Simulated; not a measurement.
Checking a run of the unnamed code on Te2Au (C2/m, 3 atoms in the cell). The aim is a self-consistent single point with DFT, RPBE, plane waves, default PAW files made with PBE.

Cell that was meant: a = 4.2206 Å, b = 4.2206 Å, c = 5.0703 Å, α = 90.03°, β = 90.03°, γ = 63.07°.

Part of the input:

Unnamed-code input:
```yaml
    - { symbol: Te, position_ang: [2.232640, -0.000000, 3.608380] }
kpoints:
  mp_grid:
    grid: [2, 2, 1]
hamiltonian:
  xc: rpbe
  pseudopotentials:
[...]
scf:
  occupations:
    method: fermi_dirac
    width: 0.001 eV
output:
  forces: true
  eigenvalues: true
```

The program printed (abridged):

```
WARN basis.ecutwfc = 420 eV, the default
WARN dft: RAYON_NUM_THREADS=1 ignored (pool sized by the plan → 1); use --threads N
   [... lines left out ...]
PAW frozen core: Te, regenerated for the run's functional, and the local potential with it
Initial density: superposition of atomic densities (neutral atoms: chi_scale 0, normalization atom), corrected by the library's trained network
Initial wavefunctions: pseudopotential atomic-orbital guess
Eigensolver: davidson
Functional: x = rpbe, c = pbe(β = 0.06672455060314922)
SCF iter   1: F=—  HF=-27141.154393 eV  |F-HF|=—  |Δ(HF+E_count)|=         —  Δρ=8.29e-3  dr2=5.14e-2  ethr=1.77e-3  ⟨swp⟩=9.0  Hψ=411  notcnv=0
all-band conjugate gradients solve this SCF's bands
preconditioner: auto → Resta (q_TF=auto, 2.528 Å⁻¹)
SCF iter   2: F=—  HF=-27141.146748 eV  |F-HF|=—  |Δ(HF+E_count)|=   7.64e-3  Δρ=4.92e-3  dr2=2.03e-2  ethr=1.01e-4  ⟨swp⟩=2.0  Hψ=148  notcnv=0  defer=3
   [... lines left out ...]
SCF iter   7: F=—  HF=-27141.144115 eV  |F-HF|=—  |Δ(HF+E_count)|=   4.81e-6  Δρ=1.31e-5  dr2=2.02e-7  ethr=4.68e-9  ⟨swp⟩=2.0  Hψ=138  notcnv=0  defer=3
SCF iter   8: F=-27141.144115 eV  HF=-27141.144115 eV  |F-HF|=2.99e-8  |Δ(HF+E_count)|=   5.35e-7  Δρ=3.91e-6  dr2=1.54e-8  ethr=1.96e-10  ⟨swp⟩=10.0  Hψ=406  notcnv=0
the last iteration of the SCF fills more bands at one k-point than at another …
SCF 1 converged in 8 iterations: F = -27141.144115 eV  dr2 = 1.54e-8
Free energy (F): -27141.144115 eV
Internal energy: -27141.144115 eV  (E = F + TS)
E sigma→0 (E₀):  -27141.144115 eV
Fermi energy:    12.078294 eV
--- Forces (eV/Å), atoms counted from 1 ---
  atom   1  Au     0.00000000     0.00000000     0.00000000
  atom   2  Te     0.11097504    -0.00000000     0.66525616
  atom   3  Te    -0.11097504     0.00000000    -0.66525616
--- Stress (GPa, compression-positive) ---
        5.169544      -0.000000      -3.596153
       -0.000000     -10.657156      -0.000000
       -3.596153      -0.000000      13.010966
  P = ⅓ Tr σ = 2.5078 GPa (25.078 kbar)
  The stress holds the Pulay correction. Without it, at fixed plane waves, as pw.x and ABINIT print it: P = 2.4749 GPa
```

Q: Can these results be used? Check the input.

A: The run is not sound. The fault is a very narrow smearing on a coarse mesh in a metal. With few k-points and almost sharp occupations, levels near the Fermi level switch between full and empty, and the Fermi surface is badly sampled. To fix it, use a denser mesh with a moderate width. The run converged in 8 iterations without an error; against the sound input the free energy goes up by 24.4 meV/atom, the pressure goes from 3.28 to 2.51 GPa and the largest force goes from 0.326 to 0.674 eV/Å.

An input that runs soundly differs in these lines (not the only fix; some lines may just follow from the change or write a value another way):
```diff
-    grid: [2, 2, 1]
+    grid: [7, 7, 5]
-    width: 0.001 eV
+    width: 0.05 eV
```

With that input, the run converged in 6 iterations: free energy E − TS (on the zero of these files) -27141.2173 eV; Fermi level (on the code's own zero) 12.20 eV; pressure 3.28 GPa; largest force (vector length) 0.326 eV/Å (DFT, RPBE, plane waves, default PAW files made with PBE).

On the sound input: the starting cell comes from a database of published, mostly measured structures (it also holds non-ambient and calculated ones), without a prior relaxation at this level. With a pressure of about 3 GPa the cell is away from its equilibrium volume at this level. The unnamed code's pressure includes its estimate of the finite-basis (Pulay) stress.
